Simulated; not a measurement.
Data:

```
CELL_PARAMETERS angstrom
      3.63510     0.00000     0.00000
     -1.81755     3.18870     0.00000
      0.00000     0.00000     5.71982
ATOMIC_POSITIONS crystal
  Zr 0.00000 0.00000 0.00000
  S  0.33249 0.66497 0.25343
  S  0.66751 0.33503 0.74657
```

No spin polarisation.

The values are results of PBE-D3(BJ) (PAW, no spin-orbit coupling), earlier PAW set, not measurements. k-mesh 10×10×6 (Γ-centred); smearing 0.05 eV (Fermi–Dirac).

Predict the valence-band top at Γ, pressure and band gap.

The valence-band top at Γ (three highest levels, from the VBM) is 0.00, -0.24, -0.31 eV and the pressure (mean of the normal stresses, compression positive) is -0.69 GPa. The band gap is 0.69 eV.

The cells carry an imposed strain or load. Whether these cells are dynamically stable was not tested. The cell was made from ZrS2 in the CdI2 type structure (space group P-3m1, No. 164; layered, stacked along the Cartesian z axis) by this change: uniaxial strain ε_yy = +1.29 %.
